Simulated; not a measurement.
## Ta: Nb on a Ta site, symmetric start

Consider a 12-atom supercell of Ta in the bcc (W type) structure (space group Im-3m, No. 229; a = 3.320 Å) at its relaxed geometry.

One thing is altered: a neutral Nb on a Ta site, symmetric start, atoms relaxed at fixed cell.

Level of theory: PBE, PAW, 420 eV (spin-orbit coupling left out). k-mesh 7×7×5 (Γ-centred); smearing 0.05 eV (Fermi–Dirac).

- Pressure: -0.1 GPa (base -0.1 GPa)
- Energy gained by relaxation: 0.00 eV
- Largest displacement of a host atom from its site in the perfect cell: 0.01 Å

Cost of the whole job for the changed cell (relaxation, final SCF and bands): about 5 core-minutes (a rough figure).

In so small a cell the defect repeats every few ångströms: this is an ordered compound, not a dilute defect. The defect started on the symmetric site and kept its symmetry, so it may sit on a saddle. All final runs are without spin polarisation. The defect cell is not spin-polarised.
